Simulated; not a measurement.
Consider SnTe in the rock salt structure (space group Fm-3m, No. 225; a = 6.409 Å).

Structures relaxed with PBE, PAW, 420 eV (no spin-orbit coupling).

Base:

Simulated powder pattern, Cu Kα1, λ = 1.54056 Å (kinematic, ideal powder, no thermal factors, no anomalous dispersion; the 10 strongest lines at most, above 2 %, up to 2θ = 90°):

```csv
2θ (°),I/Imax (%),hkl
27.82,100,(200)
39.75,76,(220)
49.21,27,(222)
57.47,13,(400)
65.02,35,(420)
72.14,26,(422)
85.67,8.2,(440)
```

One thing is altered: every Te is replaced by Se, then cell and atoms are relaxed.

Q: Predict the new powder pattern.

A: 
Simulated powder pattern, Cu Kα1, λ = 1.54056 Å (kinematic, ideal powder, no thermal factors, no anomalous dispersion; the 10 strongest lines at most, above 2 %, up to 2θ = 90°):

```csv
2θ (°),d (Å),I/Imax (%),hkl
25.43,3.499,7.3,(111)
29.45,3.030,100,(200)
42.13,2.143,75,(220)
49.86,1.827,3.6,(311)
52.24,1.750,26,(222)
61.11,1.515,12,(400)
69.27,1.355,33,(420)
77.01,1.237,25,(422)
```

The indices refer to each structure's own conventional cell; one index is shown for lines that coincide.

Stability against distortions was not tested. The final runs are not spin-polarised.
